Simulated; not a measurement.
**Energy of corundum In2O3 (high-pressure phase) less that of In2O3 (space group No. 206), by level of theory**

No measured value is used here.

```json
[
 {"level (code)": "LDA", "value (meV/atom)": "23"},
 {"level (code)": "PBE", "value (meV/atom)": "?"},
 {"level (code)": "PBEsol", "value (meV/atom)": "?"},
 {"level (code)": "PBE-D3(BJ)", "value (meV/atom)": "23"},
 {"level (code)": "PBE-D4", "value (meV/atom)": "22"},
 {"level (code)": "r²SCAN", "value (meV/atom)": "21"}
]
```

Question: Some entries are withheld; supply them.

Answer: 
- PBE, value (meV/atom): 29
- PBEsol, value (meV/atom): 25

Each level is taken at its own relaxed cell. The program's density-functional and Hartree–Fock values are scalar-relativistic unless marked +SOC, with PAW data made under PBE.
